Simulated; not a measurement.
```xyz
16
Lattice="0.0070 6.3640 6.3640 6.3640 0.0070 6.3640 6.3640 6.3640 0.0070" Properties=species:S:1:pos:R:3 pbc="T T T"
In    -0.0100    -0.0100    -0.0100
In     3.1832     3.1832     0.1201
In     3.1832     0.1201     3.1832
In     6.3031     3.1349     3.1349
In     0.1201     3.1832     3.1832
In     3.1349     6.3031     3.1349
In     3.1349     3.1349     6.3031
In     6.4321     6.4321     6.4321
As     1.5850     1.5850     1.5850
As     4.7716     4.7716     1.5965
As     4.7716     1.5965     4.7716
Sb     7.9559     4.7723     4.7723
As     1.5965     4.7716     4.7716
Sb     4.7723     7.9559     4.7723
Sb     4.7723     4.7723     7.9559
As     7.9690     7.9690     7.9690
```

The mixing enthalpy is taken against the end members in the zinc blende type, relaxed in the same cell and mesh.

Values marked by level come from PBE (plane waves to 420 eV, PAW); HSE06 (plane waves to 420 eV, PAW). Geometries and values that name no level are of the first. Scalar-relativistic, without spin–orbit coupling; with elements this heavy it can move edges by tenths of an eV. Its k-point mesh 4×4×4, Fermi–Dirac width 0.01 eV. HSE06 ran on meshes of its own (3×3×3); its edges and gaps are taken over the mesh and over extra points off it, mostly where PBE has its edges.

Give the composition and order of this alloy cell, and its volume, bond lengths, mixing enthalpy and gap.

A 16-atom cell of In(As,Sb) started in the zinc blende structure, site fractions As 0.625, Sb 0.375, short-range order -0.07 in the first shell of the mixed sites (0 is random, a negative value favours unlike neighbours), space group R3m at the end, an ordered arrangement that its symmetry holds.
volume per atom: 32.17 Å³
As–In bonds: 2.716 Å on average, from 2.662 to 2.763 (20)
In–Sb bonds: 2.822 Å on average, from 2.799 to 2.845 (12)
mixing enthalpy per site of the mixed sublattice: 46 meV
departure of the mean lattice parameter from Vegard's line: under 0.15 %, inside the noise of the relaxations
PBE gap over the mesh and listed points off it: closed or nearly so
HSE06 gap (3×3×3 mesh): closed
